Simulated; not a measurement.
Consider the energy of one form of TaAgO3 over another. The value is E(A) − E(B), in meV per atom.

A: TaAgO3 (Pmc2₁), 20 atoms in the cell, strained in plane: a, b and their angle held; this is a structure built by hand that this text hasn't matched to a measured one, k-point mesh 6×4×6 on the run's own vectors.
```yaml
crystal:
  lattice:
    - [5.76908, 0.00000, 0.00000]
    - [0.00000, 7.87076, 0.00000]
    - [0.00000, 0.00000, 5.44009]
  atoms:
    - { symbol: Ag, position: [0.50056, 0.25000, 0.99386] }
    - { symbol: Ag, position: [0.00056, 0.25000, 0.50614] }
    - { symbol: Ag, position: [0.50365, 0.75000, 0.00771] }
    - { symbol: Ag, position: [0.00365, 0.75000, 0.49229] }
    - { symbol: Ta, position: [0.00754, 0.99994, 0.99963] }
    - { symbol: Ta, position: [0.50754, 0.50006, 0.50037] }
    - { symbol: Ta, position: [0.00754, 0.50006, 0.99963] }
    - { symbol: Ta, position: [0.50754, 0.99994, 0.50037] }
    - { symbol: O, position: [0.99312, 0.25000, 0.06567] }
    - { symbol: O, position: [0.49312, 0.25000, 0.43433] }
    - { symbol: O, position: [0.99031, 0.75000, 0.93402] }
    - { symbol: O, position: [0.49031, 0.75000, 0.56598] }
    - { symbol: O, position: [0.24596, 0.53351, 0.24632] }
    - { symbol: O, position: [0.74596, 0.96649, 0.25368] }
    - { symbol: O, position: [0.73699, 0.03344, 0.75624] }
    - { symbol: O, position: [0.23699, 0.46656, 0.74376] }
    - { symbol: O, position: [0.73699, 0.46656, 0.75624] }
    - { symbol: O, position: [0.23699, 0.03344, 0.74376] }
    - { symbol: O, position: [0.24596, 0.96649, 0.24632] }
    - { symbol: O, position: [0.74596, 0.53351, 0.25368] }
```

B: TaAgO3 (Amm2), 5 atoms in the cell, strained in plane: a, b and their angle held; this is a cell whose start was taken from, or built on, an entry of a structure database, and that this text hasn't matched to a measured one, k-point mesh 8×8×8 on the run's own vectors.
```xyz
5
Lattice="4.0794 0.0000 0.0000 0.0000 4.0794 0.0000 0.0000 0.0000 3.8742" Properties=species:S:1:pos:R:3 pbc="T T T"
Ag     0.0704     0.0704     0.0000
Ta     2.1223     2.1223     1.9371
O      1.9166     1.9166     0.0000
O      2.0105     4.0145     1.9371
O      4.0145     2.0105     1.9371
```

All numbers come from an electronic-structure code, plane waves with PAW, the program's default PAW set, cutoff 420 eV, 500 eV for r2SCAN. The structures are at rest with r2SCAN, within the held lattices; other levels are single points on them. HSE06 runs on coarser k-point meshes, mended by the r2SCAN difference between the two meshes. Neutral cells; Fermi-Dirac smearing of at most 0.05 eV in the solids, energies taken to zero width. The lattices are those relaxed with r2SCAN or held as stated, so at other levels the solids can be strained, which adds to the spread. Larger cells are relaxed on a coarser mesh till forces fall under 0.03 eV/Å, which some starts already meet. A dispersion term (D3(BJ), or D4 for r2SCAN) was computed beside these levels and is taken off wherever the name lacks it. The PAW files were made for PBE and serve at the other functionals too. Space groups of crystals are read within 0.01 Å. No zero-point or thermal terms. Cells are local rest points, mostly with their start's symmetry. Spin-orbit coupling is left out.

Question: Give the value at the level HSE06.

Answer: -22 meV/atom for A less B, so TaAgO3 (Pmc2₁) (A) lies lower.

Question: List the value at the remaining levels and say how far they part.

Answer: 
| Method | value (meV/atom) | less HSE06 |
|---|---|---|
| r2SCAN | -30 | -8 |

The levels shown span 8 meV/atom, from r2SCAN (-30) to HSE06 (-22).
